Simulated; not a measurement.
Base system: Sn in the diamond structure (space group Fd-3m, No. 227; relaxed with 0.1 eV smearing).

```xyz
2
Lattice="0.0000 3.3281 3.3281 3.3281 0.0000 3.3281 3.3281 3.3281 0.0000" Properties=species:S:1:pos:R:3 pbc="T T T"
Sn     0.0000     0.0000     0.0000
Sn     1.6640     1.6640     1.6640
```

Cartesian axes are those of the cell as printed.

Computed with DFT with PBE, PAW potentials and a 420 eV plane-wave cutoff, without spin-orbit coupling.

Strains are applied to the cell and any free atomic positions relax; under biaxial strain the out-of-plane vector relaxes too.

One change was made to it. Results:

| quantity | base | after |
|---|---|---|
| energy relative to the base (free energy F) | 0 meV/atom | +7.4 meV/atom |
| pressure (mean of the normal stresses, compression positive) | 0.0 GPa | -1.0 GPa |

Q: Which of these changes matches the shifts?
A. biaxial strain +2.08 %, plane normal [111], relaxed out of plane
B. biaxial strain +2.50 %, plane normal [111], relaxed out of plane
C. biaxial strain +1.67 %, plane normal [111], relaxed out of plane

A: A, biaxial strain +2.08 %, plane normal [111], relaxed out of plane. For comparison, the energy relative to the base in the other runs: biaxial strain +2.50 %, plane normal [111], relaxed out of plane gives +10 meV/atom; biaxial strain +1.67 %, plane normal [111], relaxed out of plane gives +4.8 meV/atom.

No phonon test of stability was made.
